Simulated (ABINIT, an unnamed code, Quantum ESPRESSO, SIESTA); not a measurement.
# NbN (Fm-3m, 2 atoms in the cell) computed with different codes at matched settings

Self-consistent single point.

```xyz
2
Lattice="0.0000 2.2144 2.2144 2.2144 0.0000 2.2144 2.2144 2.2144 0.0000" Properties=species:S:1:pos:R:3 pbc="T T T"
Nb     2.2144     2.2144     2.2144
N      0.0000     0.0000     0.0000
```

Shared settings, as the unnamed code writes them: kpoints.mp_grid.grid = 13 13 13; scf.occupations.method = gaussian; scf.occupations.width = 0.05 eV. Potentials and cutoffs stand in the table.

```json
[
 {"code": "Quantum ESPRESSO", "model": "LDA (PZ), GBRV 1.5 ultrasoft (LDA) pseudopotentials", "pressure (GPa)": "-15.93", "cutoff": "40 Ry"},
 {"code": "ABINIT", "model": "LDA (PW92), norm-conserving pseudopotentials (PseudoDojo nc-sr-04 LDA standard)", "pressure (GPa)": "-15.46", "cutoff": "84 Ry"},
 {"code": "SIESTA", "model": "LDA PW92, numerical atomic orbitals TZP, PseudoDojo LDA standard norm-conserving potentials (rewritten from UPF to PSML)", "pressure (GPa)": "-13.01", "cutoff": "grid 350 Ry"},
 {"code": "unnamed code", "model": "LDA (PW92), PAW files made with PBE", "pressure (GPa)": "-16.16", "cutoff": "default"}
]
```

On the unnamed code's run: spin polarisation is off.

The spread over the programs that give each value: pressure within 3.15 GPa.

SIESTA uses small atom-centred bases, whose incompleteness enters pressures, forces and empty levels differently from a plane-wave cutoff. The unnamed code's pressure is given at a fixed set of plane waves, as the other plane-wave codes print theirs; with its correction for the finite basis it is -15.83 GPa (the shift of 0.33 GPa shows how far the cutoff is from converged). The same LDA comes in different parametrisations, which differ slightly. In the pressure, SIESTA (by 2.92) lies more than 1 GPa from the median of the plane-wave programs.

The starting cell comes from a database of computed structures (which also holds hypothetical and non-ambient phases and stackings), without a prior relaxation at this level. Its lattice was rescaled by a random factor within 2.5 % of one.

Left out of this page: GPAW, Elk and FLEUR (not drawn, or without a comparable value).

Keys are those of the unnamed code.
